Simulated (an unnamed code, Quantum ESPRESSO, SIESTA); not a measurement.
**MoS2 (P6_3/mmc, 6 atoms in the cell) computed with different codes at matched settings**

Self-consistent single point.

```
CELL_PARAMETERS angstrom
      3.15039     0.00000     0.00000
     -1.57519     2.72832     0.00000
      0.00000     0.00000    13.03343
ATOMIC_POSITIONS crystal
  Mo 0.00000 0.00000 0.25000
  Mo 0.00000 0.00000 0.75000
  S  0.33333 0.66667 0.36774
  S  0.66667 0.33333 0.63226
  S  0.66667 0.33333 0.86774
  S  0.33333 0.66667 0.13226
```

Shared settings, as the unnamed code writes them: kpoints.mp_grid.grid = 8 8 2; scf.occupations.method = fixed. Potentials and cutoffs stand in the table.

```tsv
code	model	pressure (GPa)	largest force (eV/Å)	cutoff
Quantum ESPRESSO	PBE+U, PseudoDojo standard norm-conserving (PBE) pseudopotentials	4.05	0.508	80 Ry
unnamed code	PBE+U, PAW files	6.13	0.721	default
SIESTA	GGA PBE+U, numerical atomic orbitals TZP, PseudoDojo PBE standard norm-conserving potentials (rewritten from UPF to PSML)	7.26	0.956	grid 400 Ry
```

Hubbard term: U Mo-4d 2 eV in each program, on atomic projectors in Quantum ESPRESSO, ortho-atomic ones in the unnamed code and SIESTA's own localised ones.

On the unnamed code's run: spin polarisation is off. The U value is a test value, and with U on an open shell several self-consistent states can exist.

The spread over the programs that give each value: pressure within 3.21 GPa; largest force within 0.448 eV/Å.

SIESTA uses small atom-centred bases, whose incompleteness enters pressures, forces and empty levels differently from a plane-wave cutoff. The unnamed code's pressure is given at a fixed set of plane waves, as the other plane-wave codes print theirs. The same U acts on different projectors in each program, which moves gaps, moments and pressures.

This mesh misses zone-boundary points where a band edge of such crystals can lie, so no gaps are given.

The starting cell comes from a database of computed structures (which also holds hypothetical and non-ambient phases and stackings), without a prior relaxation at this level. Its lattice was rescaled by a random factor within 2.5 % of one. Mo sits directly above Mo of the next layer here, unlike in natural 2H-MoS2 (molybdenite) of the same space group, where Mo sits above S.

Keys are those of the unnamed code.
